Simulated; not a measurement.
Take InP in the zinc blende structure (space group F-43m, No. 216; a = 5.959 Å) as the base.

Structures relaxed with PBE, no SOC.

Base:

Simulated powder pattern, Cu Kα, λ = 1.54184 Å (kinematic, ideal powder, no thermal factors, no anomalous dispersion; the 14 strongest lines at most, above 2 %, up to 2θ = 90°):

| 2θ (°) | I/Imax (%) | hkl |
|---|---|---|
| 25.90 | 100 | (111) |
| 29.99 | 26 | (200) |
| 42.93 | 56 | (220) |
| 50.81 | 46 | (311) |
| 53.25 | 6.9 | (222) |
| 62.32 | 8.9 | (400) |
| 68.65 | 18 | (331) |
| 70.69 | 8.5 | (420) |
| 78.65 | 18 | (422) |
| 84.47 | 14 | (333) |

Modification: every lattice vector is shortened by 1.21 %; the atoms relax in the strained cell.

**Question.** How do the reflections move or split?

**Answer.** 
Simulated powder pattern, Cu Kα, λ = 1.54184 Å (kinematic, ideal powder, no thermal factors, no anomalous dispersion; the 14 strongest lines at most, above 2 %, up to 2θ = 90°):

```tsv
2θ (°)	d (Å)	I/Imax (%)	hkl
26.22	3.399	100	(111)
30.37	2.944	26	(200)
43.48	2.081	56	(220)
51.48	1.775	45	(311)
53.95	1.700	6.8	(222)
63.17	1.472	8.8	(400)
69.61	1.351	18	(331)
71.69	1.316	8.4	(420)
79.81	1.202	18	(422)
85.75	1.133	14	(511)
```

The indices refer to the base's conventional cell; one index is shown for lines that coincide.

Whether these cells are dynamically stable was not tested.
